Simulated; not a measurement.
**CuNi3N, element substitutions**

Take CuNi₃N in the anti-perovskite structure (space group Pm-3m, No. 221; a = 3.6843 Å; non-magnetic; a cell from a computed database, its experimental status unchecked) as the base.

Each row replaces one element on all its sites; cell and atoms are relaxed.

The values are results of PBEsol (plane waves to 420 eV, PAW, scalar-relativistic without spin-orbit coupling), not measurements.

```json
[
 {"change": "base", "shortest interatomic distance": "1.842 Å", "density": "8.42 g/cm³"},
 {"change": "N → As", "shortest interatomic distance": "2.114 Å", "density": "6.92 g/cm³"},
 {"change": "N → P", "shortest interatomic distance": "?", "density": "?"},
 {"change": "Ni → P", "shortest interatomic distance": "1.995 Å", "density": "4.45 g/cm³"}
]
```

Task: What belongs in the blanks?

Result: 
- N → P, shortest interatomic distance: 2.028 Å
- N → P, density: 6.73 g/cm³

Stability against distortions was not tested. As relaxed here, CuNi3As, CuNi3P and CuP3N are hypothetical phases, not in the database extracts checked. Seeded moments were not kept for N → As, the base and N → P. The final runs are not spin-polarised. An odd electron count without spin: CuP3N. CuP3N has a high density of states at the Fermi level and may be magnetic at this level.

The program is a code for electronic structure.
